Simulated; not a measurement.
# HF on the (0001) surface of corundum (every outer O closed by H; a constructed slab, bottom: 3 O), one in a cell of 20 Å², started at the site 'top H'

Host crystal: corundum, with a band gap (PBE, scalar-relativistic without spin-orbit coupling).

Level of theory: PBE with D3(BJ) dispersion (plane waves to 420 eV, PAW).

Slab: 26 atoms, 8.3 Å thick at the start with caps and adatoms under the adsorbate (thin: gaps and levels are the slab's own); k 5x5x1, smearing 0.01 eV, dipole-corrected; 11 atoms held, the rest relaxed; no symmetry held; no spin, no spin-orbit, no U. At the end no host atom lies within bonding distance. In D3-corrected PBE it is, or lies within 0.03 eV of, the lowest of the starts that converged.

- adsorption energy against HF(g) = -0.82 eV
- gap of the slab on its k-mesh = 4.45 eV
- highest filled level below the top vacuum level = 8.20 eV
- change of the step from the bottom to the top vacuum level, against the clean slab = 2.72 eV
- energy released by relaxation = 0.75 eV
- height of the binding atom over the mean of the host atoms within 0.3 Å of the top one = 1.241 Å
- nearest host atoms of the binding atom = H at 1.90 Å, H at 1.96 Å, O at 2.43 Å
- largest move of a host atom = 0.28 Å
- caution = the clean host was not checked against rearrangement in a larger or rattled cell
- note = in the relaxation the adsorbate left its starting site by 1.4 Å
- cost = around 6 core-minutes (rough)

A negative adsorption energy means that the adsorbate is more stable on the surface than in its reference.
